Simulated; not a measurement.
This concerns the surface energy of the Ga(100) slab, the mean of its two faces. Reaction: 24 Ga (Cmce) → cell A.

Cell A: a slab of Ga (Cmce) cut along (100), 24 atoms, rectangular cell of 7.74 × 4.58 Å (35.5 Å²), symmetry Pcca within 0.02 Å, 11.4 Å thick under 16 Å of vacuum, in-plane vectors held at the crystal's; planes from bottom to top: Ga4 × 6; all atoms within 0.5 Å of the crystal's sites, so no reconstruction; spin state with PBE: run without spin, k-point mesh 6×10×1.
```yaml
crystal:
  lattice:
    - [7.74126, 0.00000, 0.00000]
    - [0.00000, 4.58213, 0.00000]
    - [0.00000, 0.00000, 27.45913]
  atoms:
    - { symbol: Ga, position: [0.83370, 0.46458, 0.29278] }
    - { symbol: Ga, position: [0.16630, 0.53542, 0.29278] }
    - { symbol: Ga, position: [0.66630, 0.96458, 0.29278] }
    - { symbol: Ga, position: [0.33370, 0.03542, 0.29278] }
    - { symbol: Ga, position: [0.34967, 0.39051, 0.37620] }
    - { symbol: Ga, position: [0.65033, 0.60949, 0.37620] }
    - { symbol: Ga, position: [0.15033, 0.89051, 0.37620] }
    - { symbol: Ga, position: [0.84967, 0.10949, 0.37620] }
    - { symbol: Ga, position: [0.84369, 0.42469, 0.45907] }
    - { symbol: Ga, position: [0.15631, 0.57531, 0.45907] }
    - { symbol: Ga, position: [0.65631, 0.92469, 0.45907] }
    - { symbol: Ga, position: [0.34369, 0.07531, 0.45907] }
    - { symbol: Ga, position: [0.34369, 0.42469, 0.54093] }
    - { symbol: Ga, position: [0.65631, 0.57531, 0.54093] }
    - { symbol: Ga, position: [0.15631, 0.92469, 0.54093] }
    - { symbol: Ga, position: [0.84369, 0.07531, 0.54093] }
    - { symbol: Ga, position: [0.84967, 0.39051, 0.62380] }
    - { symbol: Ga, position: [0.15033, 0.60949, 0.62380] }
    - { symbol: Ga, position: [0.65033, 0.89051, 0.62380] }
    - { symbol: Ga, position: [0.34967, 0.10949, 0.62380] }
    - { symbol: Ga, position: [0.33370, 0.46458, 0.70722] }
    - { symbol: Ga, position: [0.66630, 0.53542, 0.70722] }
    - { symbol: Ga, position: [0.16630, 0.96458, 0.70722] }
    - { symbol: Ga, position: [0.83370, 0.03542, 0.70722] }
```

Reference: Ga (Cmce), 4 atoms in the cell, the relaxed perfect crystal repeated, atoms not moved again, k-point mesh 6×10×21 on the run's own vectors.

Plane-wave PAW calculations with the program, its PAW set soft_1, cutoff 420 eV, 500 eV for r2SCAN. The structures are at rest with PBE, within the held lattices; other levels are single points on them. Neutral cells; Fermi-Dirac smearing of at most 0.10 eV in the solids, energies taken to zero width. The lattices are those relaxed with PBE, so at other levels the solids can be strained, which adds to the spread. Larger cells are relaxed from a start prepared with the learned potential CHGNet till forces fall under 0.03 eV/Å, which some starts already meet. A dispersion term (D3(BJ), or D4 for r2SCAN) was computed beside these levels and is taken off wherever the name lacks it. Space groups of crystals are read within 0.01 Å. Nuclei at rest; no vibrational terms. The structures are the rest points that the relaxations reached, not proven lowest. No correction for cell size.

Q: Predict the value from r2SCAN.

A: 0.59 J/m², for 24 Ga (Cmce) → cell A.

Q: List the value at the remaining levels and say how far they part.

A: 
| Functional | value (J/m²) | less r2SCAN |
|---|---|---|
| PBE | 0.46 | -0.13 |

The levels shown span 0.13 J/m², from PBE (0.46) to r2SCAN (0.59).
